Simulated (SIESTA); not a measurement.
A user runs SIESTA on AlGaCu2S4 (I-4, 8 atoms in the cell) and asks whether the run is sound. The aim is a self-consistent single point with DFT, LDA PW92, numerical atomic orbitals DZP, PseudoDojo LDA standard norm-conserving potentials (rewritten from UPF to PSML).

Cell that was meant: a = 6.4920 Å, b = 6.4920 Å, c = 6.4920 Å, α = 131.23°, β = 131.23°, γ = 71.45°.

Part of the input:

```
# files in the folder: Al.psml Ga.psml Cu.psml S.psml (PseudoDojo LDA standard)
SystemName  siesta
SystemLabel siesta

NumberOfAtoms                8
[...]
     5.065269148   -5.065269148    9.959603119
     5.065269148    5.065269148   -9.959603119
%endblock LatticeVectors
AtomicCoordinatesFormat      Bohr
%block AtomicCoordinatesAndAtomicSpecies
     0.000000000    0.000000000    5.270395000  1
    -0.000000000    2.680425000    2.635197500  2
```

Output, abridged:

```
reinit: Reading from file input.fdf

reinit: System Name: siesta
reinit: System Label: siesta

   [... lines left out ...]
        2.680425   -2.680425    5.270395
        2.680425    2.680425   -5.270395

outcell: Cell vector modules (Ang)   :    6.492027    6.492027    6.492027
outcell: Cell angles (23,13,12) (deg):    131.2283    131.2283     71.4506
outcell: Cell volume (Ang**3)        :    151.4644
new_DM -- step:     1
Initializing Density Matrix...

Attempting to read DM from file... Failed...
DM filled with atomic data:

InitMesh: MESH = 72 x 72 x 54 = 279936
InitMesh: Mesh cutoff (required, used) =   400.000   440.537 Ry

stepf: Fermi-Dirac step function
        iscf     Eharris(eV)        E_KS(eV)     FreeEng(eV)     dDmax    Ef(eV) dHmax(eV)
   scf:    1   -12733.772250   -13275.429917   -13275.429917  2.010814 -1.833527 69.493712
   scf:    2   -13393.584722   -13442.168869   -13442.168871  1.038075 -3.328171 18.262369
   scf:    3   -13459.676047   -13452.933917   -13452.933921  0.164086 -3.061097  6.544710
   scf:    4   -13454.954864   -13454.375928   -13454.375941  0.066361 -2.972727  1.560217
   scf:    5   -13454.435927   -13454.431137   -13454.431146  0.022850 -2.959864  0.919172
   [... 6 lines left out ...]
   scf:   12   -13454.486213   -13454.486213   -13454.486220  0.000063 -3.038682  0.000344
   scf:   13   -13454.486213   -13454.486213   -13454.486220  0.000022 -3.038760  0.000214
   scf:   14   -13454.486213   -13454.486213   -13454.486220  0.000012 -3.038813  0.000064
   scf:   15   -13454.486213   -13454.486213   -13454.486220  0.000004 -3.038828  0.000025
SCF Convergence by DM+H criterion
max |DM_out - DM_in|         :     0.0000036598
max |H_out - H_in|      (eV) :     0.0000249554
SCF cycle converged after 15 iterations

Using DM_out to compute the final energy and forces

siesta: E_KS(eV) =           -13454.4862

siesta: E_KS - E_eggbox =    -13454.4862

siesta: Atomic forces (eV/Ang):
     1 -130.198154   -1.689784    3.876974
     2 -164.179537   13.384441    9.181858
     3   77.189365  -68.303037  -60.081537
     4  -72.011363  -75.546616   51.285795
     5   78.964130   44.961511   79.626888
     6   62.449270  -68.067438   69.449392
     7   67.177979   61.746024  -71.996892
     8   80.629069   93.518817  -81.350156
   Tot    0.020759    0.003917   -0.007679
   Max  164.179537
   [... lines left out ...]
siesta: FreeEng =    -13454.486220
siesta: Cell volume =        151.464368 Ang**3
siesta:        3463.24677590        -53.64811515  kBar
   [... lines left out ...]

mulliken: Qtot =       78.000

Mulliken Atomic Populations:
Atom #   charge [q] valence [e]  Species
     1    -1.465619    4.465619  Al
     2     0.047726   12.952274  Ga
     3     1.358300   17.641700  Cu
     4     0.751378   18.248622  Cu
     5    -0.748517    6.748517  S
     6     0.483800    5.516200  S
     7    -0.416107    6.416107  S
     8    -0.010961    6.010961  S
 Total     0.000000
```

**Question.** Can these results be used? Check the input.

**Answer.** The run is not sound. The fault is a wrong length unit for the atomic positions. Cartesian coordinates meant in Å were read as Bohr, while the cell kept its right size, so the atoms sit far too close together. To fix it, make label and numbers agree, by changing either. The run converged in 15 iterations without an error; against the sound input the free energy goes up by 25.4 eV/atom, the pressure goes from -5.53 to 346.3 GPa, the largest force goes from 0.299 to 165.0 eV/Å and no clean gap remains on the mesh (levels overlap or are partly filled), against 1.66 eV before.

The sound input it was made from differs as follows (other fixes are possible):
```diff
-SystemName  siesta
+SystemName  AlGa(CuS2)2
-AtomicCoordinatesFormat      Bohr
+AtomicCoordinatesFormat      Ang
```

With that input, the run converged in 15 iterations: free energy E − TS -13657.6190 eV; top of the valence band (on the code's own zero) -4.14 eV; gap on the k-point mesh 1.66 eV; pressure -5.53 GPa; largest force (vector length) 0.299 eV/Å (DFT, LDA PW92, numerical atomic orbitals DZP, PseudoDojo LDA standard norm-conserving potentials (rewritten from UPF to PSML)).

On the sound input: the starting cell comes from a database of computed structures (which also holds hypothetical and non-ambient phases and stackings), without a prior relaxation at this level. Values carry the incompleteness of an atom-centred basis. With a pressure of about -6 GPa the cell is away from its equilibrium volume at this level. The shifted mesh does not hold Γ, so a gap read on it misses any band edge there.
